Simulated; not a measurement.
Point defect V_W in bulk 2H WSe2

These are PBE-D3(BJ), PAW (plane waves to 420 eV) values and carry that method's errors. Cell: 96 sites, 4×4×1 repeats of a cell of 6 atoms; final energies on a 2×2×2 Γ-centred mesh. Site at the start: the W site. Charged cells carry a point-charge image correction with potential alignment at far atoms. Dielectric constants: PBE linear response of the host. Host gap at this level: 0.87 eV. A cell of this size leaves errors of a few tenths of an eV. PBE underestimates the host's gap, which shifts levels and can delocalise carriers. Spin–orbit coupling is left out, which matters for these heavy elements. Each state is the lowest found from its start.

Formation energies E_f are given with the Fermi level at the valence-band maximum. Chemical conditions: Se-rich (Δμ(W) = -1.68 eV; only phases computed here count, gases as isolated molecules at 0 K); W-rich (Δμ(W) = 0.00 eV; only phases computed here count, gases as isolated molecules at 0 K). Reference phases: W: bcc W.

Charges with a result: −1, −2, −3, −4. Others weren't obtained, and one of them could lie lower, also by skipping a charge.

| charge | moment (μB) | point group | largest move off a lattice site (Å) | image correction with alignment (eV) | E_f, Se-rich (eV) | E_f, W-rich (eV) | above the lowest spin state (eV) |
|---|---|---|---|---|---|---|---|
| −1 | 1.0 | Cs | 0.29 | 0.36 | 3.99 | 5.67 | 0.00 |
| −2 | 0.0 | Cs | 0.24 | 0.96 | 4.63 | 6.31 | 0.00 |
| −2 | not spin-polarised | Cs | 0.25 | 0.96 | 4.63 | 6.31 | 0.00 |
| −3* | 1.0 | – | 0.14 | – | – | – | 0.00 |
| −4† | not spin-polarised | – | 0.07 | 2.77 | – | – | 0.00 |

* At this level the carrier isn't localised at the defect: at charge −3 holes occupy the valence band. Such a state is shallow or no state of the defect, and this cell gives it no level.

† Not settled in this cell, so no level is given: charge −4: no spin-polarised start tried, level within 0.1 eV of a band edge or past it, an image correction of 2.8 eV.

Point groups are those of the whole cell at tolerances of 0.03 and 0.1 Å ("near" where only the looser one holds); none is given for unsettled states.

Starting moments that weren't kept: charge −2 began with 2 μB and ended with 0.0.

No usable result was obtained for charge 0.

Transition levels above the valence-band maximum: ε(−1/−2) = 0.64 eV. With a charge missing or unsettled, these needn't be thermodynamic levels.

Flagged in the runs: a host whose relaxation on this sampling wasn't shown to rest.

All states together cost very roughly 40 core-hours.
